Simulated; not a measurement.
Subject: the energy of the reaction as written. Reaction: 3 cell B → cell A + 1/2 N2 (gas). Negative: the products are lower in energy.

Cell A: a periodic stack of composition Ti30Al6N23, 4.81 g/cm³, strained in plane, with a, b and their angle held at those of TiN (rock salt, Fm-3m); metallic (partly filled levels) with PBE; spin state with PBE: no moments, k-point mesh 5×5×1.
```yaml
crystal:
  lattice:
    - [5.20153, 0.00000, 0.00000]
    - [2.60076, 4.50466, 0.00000]
    - [0.00000, 0.00000, 28.31180]
  atoms:
    - { symbol: N, position: [0.66667, 0.66667, 0.00129] }
    - { symbol: Ti, position: [0.66667, 0.33324, 0.04109] }
    - { symbol: Al, position: [0.33322, 0.66667, 0.12057] }
    - { symbol: Ti, position: [0.66667, 0.33338, 0.20003] }
    - { symbol: N, position: [0.66667, 0.66667, 0.24084] }
    - { symbol: Ti, position: [0.33357, 0.66667, 0.28165] }
    - { symbol: Al, position: [0.66667, 0.33110, 0.36113] }
    - { symbol: Ti, position: [0.32228, 0.66667, 0.44043] }
    - { symbol: Ti, position: [0.66667, 0.31497, 0.52610] }
    - { symbol: N, position: [0.33707, 0.66667, 0.56815] }
    - { symbol: Ti, position: [0.66667, 0.66667, 0.61098] }
    - { symbol: N, position: [0.66667, 0.33484, 0.65490] }
    - { symbol: Ti, position: [0.33339, 0.66667, 0.69785] }
    - { symbol: N, position: [0.66667, 0.66667, 0.74125] }
    - { symbol: Ti, position: [0.66667, 0.33307, 0.78462] }
    - { symbol: N, position: [0.33381, 0.66667, 0.82782] }
    - { symbol: Ti, position: [0.66667, 0.66667, 0.87037] }
    - { symbol: N, position: [0.66667, 0.33304, 0.91406] }
    - { symbol: Ti, position: [0.33238, 0.66667, 0.95796] }
    - { symbol: N, position: [0.33333, 0.33333, 0.00137] }
    - { symbol: Ti, position: [0.33324, 0.00010, 0.04109] }
    - { symbol: Al, position: [0.00012, 0.33322, 0.12057] }
    - { symbol: Ti, position: [0.33338, 0.99995, 0.20003] }
    - { symbol: N, position: [0.33333, 0.33333, 0.24086] }
    - { symbol: Ti, position: [0.99977, 0.33357, 0.28165] }
    - { symbol: Al, position: [0.33110, 0.00223, 0.36113] }
    - { symbol: Ti, position: [0.01106, 0.32228, 0.44043] }
    - { symbol: N, position: [0.33333, 0.33333, 0.48128] }
    - { symbol: Ti, position: [0.31497, 0.01837, 0.52610] }
    - { symbol: N, position: [0.99626, 0.33707, 0.56815] }
    - { symbol: Ti, position: [0.33333, 0.33333, 0.61255] }
    - { symbol: N, position: [0.33484, 0.99849, 0.65490] }
    - { symbol: Ti, position: [0.99995, 0.33339, 0.69785] }
    - { symbol: N, position: [0.33333, 0.33333, 0.74105] }
    - { symbol: Ti, position: [0.33307, 0.00026, 0.78462] }
    - { symbol: N, position: [0.99952, 0.33381, 0.82782] }
    - { symbol: Ti, position: [0.33333, 0.33333, 0.86979] }
    - { symbol: N, position: [0.33304, 0.00030, 0.91406] }
    - { symbol: Ti, position: [0.00095, 0.33238, 0.95796] }
    - { symbol: N, position: [0.00000, 0.00000, 0.00137] }
    - { symbol: Ti, position: [0.00010, 0.66667, 0.04109] }
    - { symbol: Al, position: [0.66667, 0.00012, 0.12057] }
    - { symbol: Ti, position: [0.99995, 0.66667, 0.20003] }
    - { symbol: N, position: [0.00000, 0.00000, 0.24086] }
    - { symbol: Ti, position: [0.66667, 0.99977, 0.28165] }
    - { symbol: Al, position: [0.00223, 0.66667, 0.36113] }
    - { symbol: Ti, position: [0.66667, 0.01106, 0.44043] }
    - { symbol: N, position: [0.00000, 0.00000, 0.48128] }
    - { symbol: Ti, position: [0.01837, 0.66667, 0.52610] }
    - { symbol: N, position: [0.66667, 0.99626, 0.56815] }
    - { symbol: Ti, position: [0.00000, 0.00000, 0.61255] }
    - { symbol: N, position: [0.99849, 0.66667, 0.65490] }
    - { symbol: Ti, position: [0.66667, 0.99995, 0.69785] }
    - { symbol: N, position: [0.00000, 0.00000, 0.74105] }
    - { symbol: Ti, position: [0.00026, 0.66667, 0.78462] }
    - { symbol: N, position: [0.66667, 0.99952, 0.82782] }
    - { symbol: Ti, position: [0.00000, 0.00000, 0.86979] }
    - { symbol: N, position: [0.00030, 0.66667, 0.91406] }
    - { symbol: Ti, position: [0.66667, 0.00095, 0.95796] }
```

Cell B: a periodic stack of composition Ti10Al2N8, 4.84 g/cm³, strained in plane, with a, b and their angle held at those of TiN (rock salt, Fm-3m); metallic (partly filled levels) with PBE; spin state with PBE: run without spin, k-point mesh 11×11×1.
```
CELL_PARAMETERS angstrom
      3.00310     0.00000     0.00000
     -1.50155     2.60076     0.00000
      0.00000     0.00000    28.33903
ATOMIC_POSITIONS crystal
  N  0.00000 0.00000 0.00164
  Ti 0.33333 0.66667 0.04161
  Al 0.66667 0.33333 0.12085
  Ti 0.33333 0.66667 0.20019
  N  0.00000 0.00000 0.24116
  Ti 0.66667 0.33333 0.28213
  Al 0.33333 0.66667 0.36147
  Ti 0.66667 0.33333 0.44071
  N  0.00000 0.00000 0.48068
  Ti 0.33333 0.66667 0.52386
  N  0.66667 0.33333 0.56784
  Ti 0.00000 0.00000 0.61220
  N  0.33333 0.66667 0.65446
  Ti 0.66667 0.33333 0.69713
  N  0.00000 0.00000 0.74116
  Ti 0.33333 0.66667 0.78519
  N  0.66667 0.33333 0.82786
  Ti 0.00000 0.00000 0.87012
  N  0.33333 0.66667 0.91448
  Ti 0.66667 0.33333 0.95845
```

Reference: an isolated N2 molecule (singlet) in a box of 11 × 11 × 13 Å.

Computed with an electronic-structure code (plane waves, PAW), the program's default PAW set, cutoff 420 eV, 500 eV for r2SCAN. The structures are at rest with PBE, within the held lattices; other levels are single points on them. Neutral cells; Fermi-Dirac smearing of at most 0.05 eV in the solids, energies taken to zero width. The lattices are those relaxed with PBE or held as stated, so at other levels the solids can be strained, which adds to the spread. Larger cells are relaxed from a start prepared with the learned potential CHGNet, on a coarser mesh till forces fall under 0.03 eV/Å, which some starts already meet. A dispersion term (D3(BJ), or D4 for r2SCAN) was computed beside these levels and is taken off wherever the name lacks it. No zero-point or thermal terms. The structures are the rest points that the relaxations reached, not proven lowest. No correction for cell size. The cells' k-point meshes differ in density, so the last digit is unsettled. Cell A has symmetry P31m and got no random move, so less symmetric positions, which may lie lower, weren't tried. Cell B has symmetry P-3m1 and got no random move, so less symmetric positions, which may lie lower, weren't tried.

Task: What is the computed value (r2SCAN)?

Result: 4.07 eV, for 3 cell B → cell A + 1/2 N2 (gas).

Task: How does the value move with the functional?

Result: 
```tsv
Functional	value (eV)	less r2SCAN
PBE	3.56	-0.51
```

The levels span 0.51 eV, from PBE (3.56) to r2SCAN (4.07).

The program is a first-principles code.
